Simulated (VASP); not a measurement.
ZnS: band gap against strain

ZnS (zinc blende, F-43m, 19.492 Å³/atom and stress up to 0.27 GPa in the relaxed cell, cube axes along x, y and z) under an equal strain ε along x and y, with z held. r2SCAN in VASP (plane waves, PAW), 480 eV, 10×10×10 Γ-centred mesh, Gaussian smearing 0.05 eV; ions are relaxed, or left where forces stay under 0.02 eV/Å, within the symmetry of each cell. Gaps are the smallest on the run's k-mesh, which can miss an edge that lies off it, without spin-orbit coupling; in all rows the valence edge lies at Γ and the conduction edge at Γ.

Here s stands for strain and Eg for gap.

```
strain (%)  gap (eV)
----------  --------
0.00           2.731
0.50           2.672
1.00           2.614
1.50           2.557
3.00               ?
```

**Question.** Using a straight line, estimate the missing Eg at s = 3.00 from the other rows, showing the fit.

**Answer.** Means: s 0.75000, Eg 2.6435. About the means, the sum of products is -0.14500 and the sum of squares of s is 1.2500; the slope is their ratio. Least squares gives Eg = 2.7305 - 0.11600·s. Residuals (row less fit): 0.0005, -0.0005, -0.0005, 0.0005; standard error 0.0007 (degrees of freedom: 2). Over these rows the gap moves by -11.60 ± 0.06 eV per unit strain. At the withheld row, Eg = 2.7305 - 0.11600 × 3.0 = 2.3825 eV. The calculation gives 2.390 eV, 0.0075 eV above the prediction (2.2 % of the range of Eg in the table). The row lies outside the fitted rows, so this is an extrapolation. From the scatter of the fitted rows alone, a prediction at this place has a standard error of 0.0016 eV, so the miss is 4.7 times that.

A polynomial of degree 2 through the 6 other runs of the series gives 2.390 there, so most of the miss is curvature that the fit leaves out. Rows are the converged runs of the series near zero and its far end; series whose fitted rows scatter by over a few per cent of the range, as at a crossing or softening among them, aren't shown in this form, nor equations of state whose B0' disagrees with the runs' pressures. Most that stay on the fit to the last digits aren't either.
